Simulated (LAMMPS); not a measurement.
One set-up with several potentials: Cu (fcc), a cell about 110 Å long along the (001) normal with half to two thirds of it melted and the whole then held at 950 K and zero normal pressure.

Models:
- EAM-type AlCu.eam.alloy: classical MD, pair style eam/alloy, file AlCu.eam.alloy (LAMMPS); Cai and Ye, Phys Rev B, 54, 8398-8410 (1996)
- EAM-type CuNi.eam.alloy: classical MD, pair style eam/alloy, file CuNi.eam.alloy (LAMMPS); Onat and Durukanoglu, J Phys Cond Matt, 26, 035404 (2014)
- EAM-type CuZr_mm.eam.fs: classical MD, pair style eam/fs, file CuZr_mm.eam.fs (LAMMPS)
- EAM-type Cu_zhou.eam.alloy: classical MD, pair style eam/alloy, file Cu_zhou.eam.alloy (LAMMPS); Zhou et al, Acta Mater, 49, 4005 (2001)
- EAM-type smf7: classical MD, pair style eam, the elements' _smf7.eam files (smf7) (LAMMPS); Foiles, Phys Rev B 32, 7685 (1985)
- MEAM AlSiMgCuFe.meam: classical MD, pair style meam, file AlSiMgCuFe.meam (LAMMPS); Jelinek, Groh, Horstemeyer, Houze, Kim, Wagner, Moitra and Baskes, Phys Rev B, 85, 245102 (2012)
- MEAM library.meam-Cu: classical MD, pair style meam, file library.meam (library.meam-Cu) (LAMMPS); Baskes, Phys Rev B, 46, 2727-2742 (1992)

```json
[
 {"potential": "EAM-type AlCu.eam.alloy", "speed": "109 ± 7 m/s", "direction": "the crystal grows", "rough cost (ms per atom and simulated ps)": "1 to 3"},
 {"potential": "EAM-type CuNi.eam.alloy", "speed": "126 ± 7 m/s", "direction": "the crystal grows", "rough cost (ms per atom and simulated ps)": "1 to 3"},
 {"potential": "EAM-type CuZr_mm.eam.fs", "speed": "122 ± 5 m/s", "direction": "the crystal grows", "rough cost (ms per atom and simulated ps)": "1 to 3"},
 {"potential": "EAM-type Cu_zhou.eam.alloy", "speed": "94 ± 3 m/s", "direction": "the crystal grows", "rough cost (ms per atom and simulated ps)": "3 to 10"},
 {"potential": "EAM-type smf7", "speed": "126 ± 10 m/s", "direction": "the crystal grows", "rough cost (ms per atom and simulated ps)": "0.3 to 1"},
 {"potential": "MEAM AlSiMgCuFe.meam", "speed": "103 ± 3 m/s", "direction": "the crystal grows", "rough cost (ms per atom and simulated ps)": "3 to 10"},
 {"potential": "MEAM library.meam-Cu", "speed": "42 ± 1 m/s", "direction": "the crystal grows", "rough cost (ms per atom and simulated ps)": "3 to 10"}
]
```

Costs are rough: whole-run CPU time with set-up and analysis, from shared machines, in bands a factor of about three wide.

Caution: the potential MEAM library.meam-Cu is a first-neighbour MEAM set with a 4 Å cutoff, used here without a parameter file and away from the static properties it was fitted to.

Uncertainties are statistical and leave out the potential's own error.
